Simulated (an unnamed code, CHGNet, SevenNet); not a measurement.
Elastic constant C12 of tetragonal perovskite PbTiO3: levels of theory against measurement

Reference value: 90 GPa (measured, room temperature, not corrected to a static lattice; as tabulated in arXiv:0803.1729).

| level (code) | value (GPa) | cell (Å³/atom) |
|---|---|---|
| CHGNet 0.3.0 | 69.6 | 14.49 |
| CHGNet-r²SCAN | 104 | 12.86 |
| SevenNet-0 | 74.1 | 14.26 |
| LDA (unnamed code) | ___ | 12.05 |
| PBE (unnamed code) | ___ | 14.10 |
| PBEsol (unnamed code) | 103 | 12.71 |
| r²SCAN (unnamed code) | 100 | 13.25 |
| HSE06 (unnamed code) | 90.0 | 13.59 |

### Question
Fill in the missing entries.

### Answer

- LDA (unnamed code), value (GPa): 117
- PBE (unnamed code), value (GPa): 79.3

Differences against the reference: CHGNet 0.3.0 -23 %, CHGNet-r²SCAN +15.6 %, SevenNet-0 -17.7 %, LDA +30 %, PBE -11.9 %, PBEsol +14.4 %, r²SCAN +11.1 %, HSE06 0.0 %.

The reference is not for a static lattice or low temperature, so close values are not ranked against it.

The measured value isn't corrected to a static lattice, so vibrations enter the comparison.  Density-functional levels without +SOC have no spin–orbit coupling. PBE, HSE06, CHGNet 0.3.0 and SevenNet-0 relax to cells far too long along the polar axis (c of 4.78, 4.69, 5.01 and 4.84 Å, with a near 3.8 Å), the supertetragonality known from PBE. r²SCAN's cell is also clearly too long along this axis, though less so (c of 4.49 Å). HSE06's agreement with the measured C12 is thus reached on a wrongly stretched cell and doesn't show that the level describes this crystal well. Each level is taken at its own relaxed cell. Cutoffs differ between the levels. The unnamed code's density-functional and Hartree–Fock values are scalar-relativistic unless marked +SOC, with PAW data made under PBE.

Machine-learned potentials (CHGNet 0.3.0, CHGNet-r²SCAN, SevenNet-0) are trained on DFT data: a solid inside that data is no test of them.

Differences are worked out from the printed values.
